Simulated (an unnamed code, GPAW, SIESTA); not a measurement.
# Code comparison for MgCo2O4 (C2/m, 7 atoms in the cell)

Self-consistent single point, at a second geometry (lattice scaled by 0.98). First geometry:

```yaml
crystal:
  lattice:
    - [4.98455, -1.48931, 0.00000]
    - [4.98455, 1.48931, 0.00000]
    - [-1.08290, 0.00000, 4.88142]
  atoms:
    - { symbol: Mg, position: [0.50000, 0.50000, 0.00000] }
    - { symbol: Co, position: [0.74471, 0.74471, 0.74164], spin: 3.0 }
    - { symbol: Co, position: [0.25529, 0.25529, 0.25836], spin: 3.0 }
    - { symbol: O, position: [0.86593, 0.86593, 0.09572] }
    - { symbol: O, position: [0.13407, 0.13407, 0.90428] }
    - { symbol: O, position: [0.35067, 0.35067, 0.63335] }
    - { symbol: O, position: [0.64933, 0.64933, 0.36665] }
```
(The spins are starting values, not results.)

Shared settings, as the unnamed code writes them: kpoints.mp_grid.grid = 5 5 3; scf.occupations.method = fermi_dirac; scf.occupations.width = 0.02 eV. Potentials and cutoffs stand in the table.

```json
[
 {"code": "SIESTA", "model": "LDA PW92, numerical atomic orbitals DZP, PseudoDojo LDA standard norm-conserving potentials (rewritten from UPF to PSML)", "ΔF from the first geometry (meV/atom)": "-80.4", "pressure (GPa)": "-16.14", "largest force (eV/Å)": "1.125", "gap on the mesh (eV)": "0.563", "cutoff": "grid 350 Ry"},
 {"code": "unnamed code", "model": "LDA (PW92), PAW files made with PBE", "ΔF from the first geometry (meV/atom)": "-78.0", "pressure (GPa)": "-16.54", "largest force (eV/Å)": "1.261", "gap on the mesh (eV)": "–", "cutoff": "420 eV"},
 {"code": "GPAW", "model": "LDA (Perdew-Wang 92), GPAW PAW datasets LDA (gpaw-data 1.0.1)", "ΔF from the first geometry (meV/atom)": "-73.1", "pressure (GPa)": "–", "largest force (eV/Å)": "1.219", "gap on the mesh (eV)": "0.681", "cutoff": "950 eV"}
]
```

Size of the force on each atom (eV/Å): Sizes of forces hide their directions.

| code | Mg1 | Co2 | Co3 | O4 | O5 | O6 | O7 |
|---|---|---|---|---|---|---|---|
| SIESTA | 0.000 | 0.077 | 0.077 | 1.100 | 1.100 | 1.125 | 1.125 |
| unnamed code | 0.000 | 0.124 | 0.124 | 1.261 | 1.261 | 1.179 | 1.179 |
| GPAW | 0.000 | 0.083 | 0.083 | 1.219 | 1.219 | 1.079 | 1.079 |

A dash marks a value that a program does not give, or that is left out as unsure.

No gap is tabulated for the unnamed code: it is not read from that output, or partly filled or unconverged empty levels leave it unsure.

Gaps are read on the mesh.

On the unnamed code's run: the starting moments vanished: the run ended non-magnetic, which need not be the lowest state. The program warned that a starting moment was not kept.

The spread over the programs that give each value: ΔF from the first geometry within 7.3 meV/atom; pressure within 0.40 GPa; largest force within 0.136 eV/Å; gap on the mesh within 0.118 eV.

SIESTA uses small atom-centred bases, whose incompleteness enters pressures, forces and empty levels differently from a plane-wave cutoff. The unnamed code's pressure is given at a fixed set of plane waves, as the other plane-wave codes print theirs; with its correction for the finite basis it is -15.86 GPa (the shift of 0.69 GPa shows how far the cutoff is from converged). The pressure of GPAW is left out: its cutoff lies under the one at which its stress was checked. In the force vectors, SIESTA (by 0.159) lies more than 0.08 eV/Å from the median of the plane-wave programs.

The shared mesh is coarse (it stands for a supercell whose shortest vector is 15 Å), so the values are not converged in it.

The starting cell comes from a database of computed structures (which also holds hypothetical and non-ambient phases and stackings), without a prior relaxation at this level. For this run, on top of that: lattice scaled by 0.98.

Keys are those of the unnamed code.
